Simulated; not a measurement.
## Habitual settings against a tight run: the (101) slab of Ta2C (cut from a parent of space group no. 164; 9 atoms in the cell)

Self-consistent single point.

```
CELL_PARAMETERS angstrom
      3.11489     0.00000     0.00000
      1.55744     5.62793     0.00000
      0.00000     0.00000    16.68940
ATOMIC_POSITIONS crystal
  Ta 0.67931 0.12490 0.30305
  Ta 0.02594 0.44486 0.41503
  Ta 0.29839 0.90731 0.44405
  Ta 0.61343 0.20076 0.55613
  Ta 0.87382 0.67645 0.58456
  Ta 0.27217 0.97615 0.69918
  C  0.90585 0.76189 0.35385
  C  0.47099 0.55778 0.50475
  C  0.12941 0.31128 0.63940
```

Computed with PBEsol, PAW files made with PBE (plane waves).

Base settings: basis.ecutwfc = 420 eV; kpoints.mp_grid.grid = 10 5 1; hamiltonian.xc = pbesol; hamiltonian.pseudopotentials = {kind: paw} (the program's default PAW files); scf.occupations.method = fermi_dirac; scf.occupations.width = 0.1 eV; efield.axis = 3; efield.dipole_correction = true.

Tight run (finer mesh or higher cutoff; not a proven limit): basis.ecutwfc: 420 eV → 590 eV; kpoints.mp_grid.grid: 10 5 1 → 14 7 1; scf.convergence.dr2_threshold: default (1e-07 eV) → 1e-09 eV. It gave Fermi level (on the code's own zero) 5.60 eV; largest force (vector length) 3.062 eV/Å.

Quick runs, as changes from the base:
- A: the base itself
- B: basis.ecutwfc: 420 eV → 250 eV; kpoints.mp_grid.grid: 10 5 1 → 1 1 1; hamiltonian.xc: pbesol → lda; scf.occupations.method: fermi_dirac → gaussian; scf.occupations.width: 0.1 eV → 0.2 eV [LDA (PW92)]
- C: basis.ecutwfc: 420 eV → 335 eV; kpoints.mp_grid.grid: 10 5 1 → 6 6 1
- D: basis.ecutwfc: 420 eV → 210 eV; kpoints.mp_grid.grid: 10 5 1 → 8 8 1
- E: basis.ecutwfc: 420 eV → 250 eV; kpoints.mp_grid.grid: 10 5 1 → 3 3 1; hamiltonian.xc: pbesol → lda [LDA (PW92)]
- F: kpoints.mp_grid.grid: 10 5 1 → 4 4 1; scf.occupations.method: fermi_dirac → methfessel_paxton; scf.occupations.width: 0.1 eV → 0.136 eV

Energies are extrapolated to zero smearing width, which holds to low order in the width alone.

Dashes: energy of B, E, another energy zero.

† marks runs with another functional, U, potentials or spin treatment: their distance from the tight run is not a convergence error alone.

The count of work is k-points × plane waves × bands × iterations; it is no time. 

The starting cell comes from a database of computed structures (which also holds hypothetical and non-ambient phases and stackings), without a prior relaxation at this level. The slab is cut from that crystal, and its faces are unrelaxed. Its atoms were displaced at random. Spin polarisation is off. In the base run, forces exceed 1 eV/Å.

```tsv
run	energy less tight (meV/atom)	largest miss in a force vector (eV/Å)	count of work / tight
A	0.3	0.021	0.27
B†	–	5.441	0.0067
C	21.1	0.037	0.16
D	1314.7	0.381	0.12
E†	–	0.555	0.024
F	-8.3	0.325	0.10
```

Among the runs at the tight run's level, the energy misses run from 0.3 to 1314.7 meV/atom.

Keys are those of the program.
